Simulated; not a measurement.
SiC (I-4m2), the program with PBEsol with spin-orbit coupling, rigid bands: Condition of this run: uniaxial stress zz = -2 GPa (compression positive) (the target of the relaxation). band gap 1.20 eV, N_c = 1.01e19 cm⁻³ and N_v = 8.74e19 cm⁻³ at 300 K, conductivity masses along z (a = (0.00, 2.17, 2.19) Å; b = (2.17, 0.00, 2.19) Å; c = (2.17, 2.17, 0.00) Å) of 0.238 mₑ (electrons) and 0.741 mₑ (holes). Take k_BT = 0.02585 eV.

What thermal injection velocity √(2k_BT/πm) limits a ballistic channel along the direction named?

1.10e7 cm/s for electrons and 6.25e6 cm/s for holes, a ratio of √(m_h/m_e) = 1.76, for dilute carriers.

What built-in voltage has an abrupt junction with N_A = 1e17 and N_D = 1e17 cm⁻³, all dopants ionised?

V_bi = E_g/e − (k_BT/e) ln(N_c N_v/(N_A N_D)) = 1.20 − 0.02585 × 11.39 = 0.91 V. It follows the computed gap one for one.

A film of it is 2 nm thick, with its normal along the direction named. Estimate the confinement energies in an infinite well.

ħ²π²/(2m t²) = 0.376 eV·nm²/(m/mₑ × t²) gives 395 meV for electrons and 127 meV for holes, so the gap would widen to about 1.72 eV. Finite barriers and nonparabolic bands lower this, and with several valleys or bands the heaviest mass along the normal sets the lowest level, not this average.

Rigid, parabolic bands with the computed gap; masses take one relaxation time for all states.
